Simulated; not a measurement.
Consider BaZrO3 in the cubic perovskite structure (space group Pm-3m, No. 221; a = 4.181 Å). Axes: x, y, z lie along the cube axes.

Level of theory: PBEsol (plane waves to 420 eV, PAW, spin-orbit coupling left out).

Strains are applied to the cell and any free atomic positions relax.

One change was made to it. Results:

The shortest interatomic distance falls by 0.1185 bohr (3.950 bohr → 3.832 bohr); the pressure (mean of the normal stresses, compression positive) increases by 5.581 GPa (-0.01 GPa → 5.58 GPa); the energy rises by 15 meV/atom.

Which of these changes matches the shifts?
A. uniaxial strain ε_zz = −1.20 %
B. uniaxial strain ε_zz = −2.40 %
C. uniaxial strain ε_zz = −3.00 %

C, uniaxial strain ε_zz = −3.00 %. For comparison, the energy relative to the base in the other runs: uniaxial strain ε_zz = −2.40 % gives +9.2 meV/atom; uniaxial strain ε_zz = −1.20 % gives +2.2 meV/atom.

No phonon test of stability was made.

The program is an electronic-structure code.
